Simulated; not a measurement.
# BaHfO3: element substitutions

The parent structure is BaHfO3 in the cubic perovskite structure (space group Pm-3m, No. 221).

```yaml
crystal:
  lattice:
    - [4.15753, 0.00000, 0.00000]
    - [0.00000, 4.15753, 0.00000]
    - [0.00000, 0.00000, 4.15753]
  atoms:
    - { symbol: Ba, position: [0.50000, 0.50000, 0.50000] }
    - { symbol: Hf, position: [0.00000, 0.00000, 0.00000] }
    - { symbol: O, position: [0.00000, 0.50000, 0.00000] }
    - { symbol: O, position: [0.50000, 0.00000, 0.00000] }
    - { symbol: O, position: [0.00000, 0.00000, 0.50000] }
```

Each row replaces one element on all its sites; cell and atoms are relaxed.

The values are results of PBEsol, without spin-orbit coupling, not measurements.

```
variant  lattice parameter a  band gap
-------  -------------------  --------
base                 4.158 Å   3.58 eV
Hf → Ti              3.970 Å   1.82 eV
O → Te               5.561 Å      zero
O → F                4.469 Å      zero
```

The magnetic state is the one reached from the starting moments; the real material's order can differ, and small cells can't hold many antiferromagnetic ones. With Hf and Te present, leaving out spin-orbit coupling can change the band edges. No phonon test of stability was made. As relaxed here, BaHfTe3 and BaHfF3 are hypothetical phases, not in the database extracts checked. The base started in P4mm and relaxed to Pm-3m at this level. Spin-polarised in the final run: BaHfF3; the other runs are not. This is not the structure that BaTiO3 has at room temperature and ambient pressure. A zero or small gap of BaHfTe3 can be the functional's error rather than a property of the material.
